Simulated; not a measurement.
# Band gap of ScSiCN (model structure, started from the AlSiCN type, P3m1, No. 156, 4 atoms in the cell) at several levels of theory

No measured value is used here.

```csv
level (code),value (eV)
LDA,?
PBE,1.94 (indirect)
PBEsol,1.87 (indirect)
r²SCAN,?
dielectric-dependent PBEsol hybrid,2.75
HSE06,3.03 (direct)
PBE0,3.73 (direct)
```

Some entries are withheld; supply them.


- LDA, value (eV): 1.81 (indirect)
- r²SCAN, value (eV): 2.26 (indirect)

Computed values are for a static lattice.  The dielectric-dependent PBEsol hybrid took an exact-exchange fraction of 0.126 (1/ε∞ as computed). Dielectric-dependent PBEsol hybrid, HSE06, PBE0: the gap is read on the run's 9×9×6 k mesh alone and can be too large. This mesh can miss a band edge, so the label "direct" for HSE06 and PBE0 doesn't show that exact exchange makes the gap direct. Values are at the PBEsol cell. Cutoffs and k meshes differ between the levels. The program's density-functional and Hartree–Fock values are scalar-relativistic unless marked +SOC, with PAW data made under PBE.

A model structure was made by putting elements into a prototype or built by hand; it is no filed structure, need not be a known phase, and can be a saddle point held by its symmetry.
